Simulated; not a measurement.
KTaO3: response to strain

The parent structure is KTaO3 in the cubic perovskite structure (space group Pm-3m, No. 221; a = 3.952 Å). Axes: x, y, z lie along the cube axes.

Strains are applied to the cell, and the out-of-plane vector relaxes. The strained cells keep the non-polar P4/mmm symmetry, which fixes all atoms at their ideal sites; polar distortions, which tensile strain can favour in this incipient ferroelectric, were not allowed.

Computed with LDA (PAW; 420 eV plane waves; without spin-orbit coupling).

Notes on the quantities. pressure: mean of the normal stresses, compression positive.

```json
[
 {"variant": "base", "volume per atom": "12.34 Å³", "pressure": "-0.01 GPa", "band gap": "2.13 eV"},
 {"variant": "biaxial strain +0.60 %, plane normal [001], relaxed out of plane", "volume per atom": "12.47 Å³", "pressure": "-2.11 GPa", "band gap": "2.09 eV"},
 {"variant": "biaxial strain +1.20 %, plane normal [001], relaxed out of plane", "volume per atom": "12.59 Å³", "pressure": "-4.07 GPa", "band gap": "2.06 eV"},
 {"variant": "biaxial strain +1.80 %, plane normal [001], relaxed out of plane", "volume per atom": "12.72 Å³", "pressure": "-5.89 GPa", "band gap": "2.02 eV"},
 {"variant": "biaxial strain +2.40 %, plane normal [001], relaxed out of plane", "volume per atom": "12.85 Å³", "pressure": "-7.59 GPa", "band gap": "1.99 eV"},
 {"variant": "biaxial strain +3.00 %, plane normal [001], relaxed out of plane", "volume per atom": "12.97 Å³", "pressure": "-9.17 GPa", "band gap": "1.95 eV"}
]
```

Spin-orbit coupling, missing from the scalar runs, can matter with Ta. No phonon test of stability was made.
